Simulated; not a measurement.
MgO under load (space group I4/mmm), PBE, rigid bands. Condition of this run: biaxial stress in (001) of 3 GPa (compression positive) (the target of the relaxation). Band gap 4.83 eV, N_c = 5.55e18 cm⁻³ and N_v = 1.54e20 cm⁻³ at 300 K, conductivity masses along y (a = (0.00, 2.09, 2.12) Å; b = (2.09, 0.00, 2.12) Å; c = (2.09, 2.09, 0.00) Å) of 0.365 mₑ (electrons) and 2.27 mₑ (holes). Take k_BT = 0.02585 eV.

Problem. What thermal injection velocity √(2k_BT/πm) limits a ballistic channel along the direction named?

Solution. 8.91e6 cm/s for electrons and 3.57e6 cm/s for holes, a ratio of √(m_h/m_e) = 2.49, for dilute carriers.

Problem. Find the intrinsic carrier density and the intrinsic Fermi level.

Solution. n_i = √(N_c N_v) exp(−E_g/2k_BT) = 2.92e19 × exp(−93.42) = 7.9e-22 cm⁻³. The level lies (k_BT/2) ln(N_v/N_c) = 43 meV from mid-gap (positive towards the conduction band). Each 0.1 eV added to the gap lowers n_i by a factor of 6.9.

Problem. A film of it is 2 nm thick, with its normal along the direction named. Estimate the confinement energies in an infinite well.

Solution. ħ²π²/(2m t²) = 0.376 eV·nm²/(m/mₑ × t²) gives 258 meV for electrons and 41.4 meV for holes, so the gap would widen to about 5.13 eV. Finite barriers and nonparabolic bands lower this, and with several valleys or bands the heaviest mass along the normal sets the lowest level, not this average.

Rigid bands with the computed gap; masses take one relaxation time for all states. Spin-orbit coupling is left out. Geometry: cell and atoms relaxed with PBEsol.
